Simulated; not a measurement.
Start of a relaxation of a (8,8) ZnO nanotube:

```yaml
crystal:
  lattice:
    - [25.50000, 0.00000, 0.00000]
    - [0.00000, 25.50000, 0.00000]
    - [0.00000, 0.00000, 3.29000]
  atoms:
    - { symbol: Zn, position: [0.78209, 0.53714, 0.50000] }
    - { symbol: O, position: [0.77483, 0.57364, 0.00000] }
    - { symbol: Zn, position: [0.74641, 0.64226, 0.00000] }
    - { symbol: O, position: [0.72573, 0.67321, 0.50000] }
    - { symbol: Zn, position: [0.67321, 0.72573, 0.50000] }
    - { symbol: O, position: [0.64226, 0.74641, 0.00000] }
    - { symbol: Zn, position: [0.57364, 0.77483, 0.00000] }
    - { symbol: O, position: [0.53714, 0.78209, 0.50000] }
    - { symbol: Zn, position: [0.46286, 0.78209, 0.50000] }
    - { symbol: O, position: [0.42636, 0.77483, 0.00000] }
    - { symbol: Zn, position: [0.35774, 0.74641, 0.00000] }
    - { symbol: O, position: [0.32679, 0.72573, 0.50000] }
    - { symbol: Zn, position: [0.27427, 0.67321, 0.50000] }
    - { symbol: O, position: [0.25359, 0.64226, 0.00000] }
    - { symbol: Zn, position: [0.22517, 0.57364, 0.00000] }
    - { symbol: O, position: [0.21791, 0.53714, 0.50000] }
    - { symbol: Zn, position: [0.21791, 0.46286, 0.50000] }
    - { symbol: O, position: [0.22517, 0.42636, 0.00000] }
    - { symbol: Zn, position: [0.25359, 0.35774, 0.00000] }
    - { symbol: O, position: [0.27427, 0.32679, 0.50000] }
    - { symbol: Zn, position: [0.32679, 0.27427, 0.50000] }
    - { symbol: O, position: [0.35774, 0.25359, 0.00000] }
    - { symbol: Zn, position: [0.42636, 0.22517, 0.00000] }
    - { symbol: O, position: [0.46286, 0.21791, 0.50000] }
    - { symbol: Zn, position: [0.53714, 0.21791, 0.50000] }
    - { symbol: O, position: [0.57364, 0.22517, 0.00000] }
    - { symbol: Zn, position: [0.64226, 0.25359, 0.00000] }
    - { symbol: O, position: [0.67321, 0.27427, 0.50000] }
    - { symbol: Zn, position: [0.72573, 0.32679, 0.50000] }
    - { symbol: O, position: [0.74641, 0.35774, 0.00000] }
    - { symbol: Zn, position: [0.77483, 0.42636, 0.00000] }
    - { symbol: O, position: [0.78209, 0.46286, 0.50000] }
```

Calculation: PBE (plane waves to 420 eV, PAW). Mesh 1×1×10. No spin polarisation. Periodic along z alone, with about 11 Å of vacuum beside it. A hypothetical model, rolled from the flat sheet. Fermi–Dirac width 0.02 eV. Atoms and the period are free.

Q: What does it relax into, and how much energy is released?

A: The free energy falls by 0.136 eV a period.

```yaml
crystal:
  lattice:
    - [25.50000, 0.00000, 0.00000]
    - [0.00000, 25.50000, 0.00000]
    - [0.00000, 0.00000, 3.28043]
  atoms:
    - { symbol: Zn, position: [0.78001, 0.53707, 0.50000] }
    - { symbol: O, position: [0.77565, 0.57389, 0.00000] }
    - { symbol: Zn, position: [0.74452, 0.64140, 0.00000] }
    - { symbol: O, position: [0.72639, 0.67375, 0.50000] }
    - { symbol: Zn, position: [0.67179, 0.72421, 0.50000] }
    - { symbol: O, position: [0.64266, 0.74716, 0.00000] }
    - { symbol: Zn, position: [0.57291, 0.77288, 0.00000] }
    - { symbol: O, position: [0.53721, 0.78294, 0.50000] }
    - { symbol: Zn, position: [0.46293, 0.78001, 0.50000] }
    - { symbol: O, position: [0.42611, 0.77565, 0.00000] }
    - { symbol: Zn, position: [0.35860, 0.74452, 0.00000] }
    - { symbol: O, position: [0.32625, 0.72639, 0.50000] }
    - { symbol: Zn, position: [0.27579, 0.67179, 0.50000] }
    - { symbol: O, position: [0.25284, 0.64266, 0.00000] }
    - { symbol: Zn, position: [0.22712, 0.57291, 0.00000] }
    - { symbol: O, position: [0.21706, 0.53721, 0.50000] }
    - { symbol: Zn, position: [0.21999, 0.46293, 0.50000] }
    - { symbol: O, position: [0.22435, 0.42611, 0.00000] }
    - { symbol: Zn, position: [0.25548, 0.35860, 0.00000] }
    - { symbol: O, position: [0.27361, 0.32625, 0.50000] }
    - { symbol: Zn, position: [0.32821, 0.27579, 0.50000] }
    - { symbol: O, position: [0.35734, 0.25284, 0.00000] }
    - { symbol: Zn, position: [0.42709, 0.22712, 0.00000] }
    - { symbol: O, position: [0.46279, 0.21706, 0.50000] }
    - { symbol: Zn, position: [0.53707, 0.21999, 0.50000] }
    - { symbol: O, position: [0.57389, 0.22435, 0.00000] }
    - { symbol: Zn, position: [0.64140, 0.25548, 0.00000] }
    - { symbol: O, position: [0.67375, 0.27361, 0.50000] }
    - { symbol: Zn, position: [0.72421, 0.32821, 0.50000] }
    - { symbol: O, position: [0.74716, 0.35734, 0.00000] }
    - { symbol: Zn, position: [0.77288, 0.42709, 0.00000] }
    - { symbol: O, position: [0.78294, 0.46279, 0.50000] }
```
